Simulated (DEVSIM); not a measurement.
Structure: W/Ta2O5/n-GaAs capacitor, at 300 K.

Layer 1 from the left is Ta2O5, thickness (nm) 12.0. Layer 2 from the left is GaAs, thickness (nm) 2800, Nd (cm⁻³) 5.2e16.

Metal gate on the left, work function 4.6 eV. Fixed charge at the semiconductor interface -5.1e10 cm⁻² (in units of +e); no interface traps.

This is a model device: material constants are rounded textbook-type values typed into the input, and sizes, dopings and lifetimes were drawn at random. Values at 300 K.

Ta2O5: gap (eV) 4.4, affinity (eV) 3.3, permittivity 24. GaAs: gap (eV) 1.424, affinity (eV) 4.07, permittivity 12.9, Nc (cm⁻³) 4.7e17, Nv (cm⁻³) 9e18.

DEVSIM, 1D Poisson equation in equilibrium, Boltzmann statistics, complete ionisation; no quantum confinement or tunnelling. Metal contacts follow the ideal Schottky-Mott rule: no Fermi-level pinning, no interface dipoles.

Task: What does the simulation give for the flat-band voltage, the minimum of the low-frequency capacitance, the threshold voltage (band bending 2φF)?

Result: flat-band voltage 0.48 V; minimum of the low-frequency capacitance 0.0646 μF/cm²; threshold voltage (band bending 2φF) -0.84 V.
